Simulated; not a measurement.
Impurities on the Si site of silicon. The bounds on chemical potentials count only the phases computed here (NbSi2, the silicide that coexists with silicon, is not among them, so the formation energy of Nb is too low); "not settled" covers levels within 0.1 eV of a band edge and carriers that are partly localised.

All values below come from PBE, PAW (plane waves to 420 eV). Cell and caveats: 64-site cell; 2×2×2 shifted k-points; no spin–orbit coupling; no Hubbard U; PBE gap of 0.61 eV, far below the measured one, so levels in the upper part of the real gap can be missed; energies good to tenths of an eV.

| impurity | neighbours in the neutral state (Å) | moment (μB) | E_f of the neutral state (eV; limit and bounding phases) | levels above the VBM (eV) |
|---|---|---|---|---|
| Ge | Si 2.41, Si 2.41, Si 2.41, Si 2.41 | not spin-polarised | 0.06 (elements) | neutral state alone run |
| Ga | Si 2.39, Si 2.39, Si 2.39, Si 2.43 | fractional | – | shallow acceptor |
| Be | Si 2.20, Si 2.22, Si 2.23, Si 2.31 | not spin-polarised | – | not settled |
| Nb | Si 2.51, Si 2.51, Si 2.51, Si 2.51 | 1.0 | 4.30 (Nb5Si3 (I4/mcm)) | (0/−1) 0.34; (+1/0) not settled |
| Ti | Si 2.50, Si 2.50, Si 2.50, Si 2.50 | not spin-polarised | 3.87 (TiSi2 (Cmcm)) | none in the gap |
| Au | Si 2.42, Si 2.42, Si 2.43, Si 2.43 | 1.0 | – | not settled |
| P | Si 2.37, Si 2.37, Si 2.37, Si 2.37 | fractional | – | shallow donor |

Deep levels: Nb. Shallow donors: P. Shallow acceptors: Ga. No level in the gap: Ti. Not decided here: Ge, Be, Au.
